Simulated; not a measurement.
Worked calculations on one periodic cell of amorphous Si45O91H2: Si45O91H2, 138 atoms, volume 1937.2 Å³, made by an ab initio MD melt-quench and relaxed with DFT. It is a model cell: composition and starting density were chosen by hand, and all elements were melted together. Cycles of charging were run to anneal it. Level of theory: PBE, scalar-relativistic without spin-orbit coupling (plane waves to 420 eV, PAW). Sampling: a 2×2×2 Γ-centred mesh; Fermi-Dirac width 0.02 eV; no spin polarisation. Its volume was held where the quench left it, its shape was held as a cube, and it stands at a mean pressure of 1.2 GPa with stress components up to 2.5 GPa; the relaxation ran on the zone centre alone. Its density went from a set 2.33 to 2.33 g/cm³. The cell is small and was quenched far faster than a real film, so it is one sample of the glass.

**Question.** Count formal charges (Si +4, O -2, H +1). What does the count lead one to expect at the Fermi level, and what does the calculation give?

**Answer.** 45 × (+4) + 91 × (-2) + 2 × (+1) = 0. The charges balance, so the anion-derived valence states can be full and a gap can open. On this mesh the highest filled and lowest empty level lie 4.11 eV apart; localised defect or tail levels set that (at the zone centre the more localised edge state sits most on one O atom with neighbours Si 1.61 Å, Si 1.73 Å), and the nearest spread-out levels lie 5.3 eV apart.

Four energies for an added electron at PBE on the zone centre alone (charged cells in a uniform background, spin-polarised): neutral at the neutral geometry -80416.120 eV; charged at the neutral geometry -80409.511 eV; charged and relaxed -80409.541 eV; neutral at the charged geometry -80416.085 eV.

**Question.** Find the two relaxation energies and their sum, the reorganisation energy.

**Answer.** On charging: -80409.511 − (-80409.541) = 0.030 eV. On discharging: -80416.085 − (-80416.120) = 0.035 eV. The sum is 0.065 eV. The carrier's level spreads over 95 of the 138 atoms' worth, more than a fifth of the atoms or a third of the atoms of its main element (six at least), and the sum is small, so it counts as a band carrier, whose relaxation energy shrinks as the cell grows. PBE's self-interaction favours spread-out carriers, so a hybrid can localise more.

Four energies for a hole at PBE on the zone centre alone (charged cells in a uniform background, spin-polarised): neutral at the neutral geometry -80416.120 eV; charged at the neutral geometry -80417.964 eV; charged and relaxed -80418.354 eV; neutral at the charged geometry -80415.539 eV.

**Question.** Find the two relaxation energies and their sum, the reorganisation energy.

**Answer.** On charging: -80417.964 − (-80418.354) = 0.390 eV. On discharging: -80415.539 − (-80416.120) = 0.581 eV. The sum is 0.971 eV. The carrier's level spreads over 5 of the 138 atoms' worth, so it counts as localised, most on one O atom with neighbours Si 1.61 Å, Si 1.73 Å (neutral geometry). The values are uncorrected: the image energy of a point charge in this cell, 2.84 × 14.40 / (2 × 12.5) = 1.6 eV before screening, is screened by electrons alone at the fixed geometry and by ions too after relaxing, and the carrier can be spread before it relaxes, so each term can be off by up to that value times 1/ε∞, some tenths of an eV. PBE's self-interaction favours spread-out carriers, so a hybrid can localise more.
